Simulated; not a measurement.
Data:

```
CELL_PARAMETERS angstrom
      4.01925     0.00000     0.00000
      0.00000     4.01925     0.00000
      0.00000     0.00000     4.01925
ATOMIC_POSITIONS crystal
  Ba 0.50000 0.50000 0.50000
  Ti 0.00000 0.00000 0.00000
  O  0.50000 0.00000 0.00000
  O  0.00000 0.50000 0.00000
  O  0.00000 0.00000 0.50000
```

Method: PBE, rigid bands (plane waves, PAW, scalar-relativistic). Condition of this run: functional PBE, cell relaxed with it. Geometry: cell and atoms relaxed with PBE.

Q: Predict the hole conductivity mass (n e² τ/σ) at 300 K, by direction if it differs.

A: 2.0 mₑ.

Q: Predict the electron conductivity mass (n e² τ/σ) at 300 K, by direction if it differs.

A: 0.71 mₑ.

Q: And the band gap?

A: 1.78 eV at this level; semilocal functionals usually fall short of the measured gap.

Rigid bands, one relaxation time for all states, no polarons. Spin-orbit coupling is left out; where it splits the top of the valence band it changes the hole mass and lowers the gap by about a third of the splitting.

BaTiO3 (Pm-3m) is not the form stable at room temperature and pressure; it is a metastable, high-pressure, high- or low-temperature or hypothetical form.
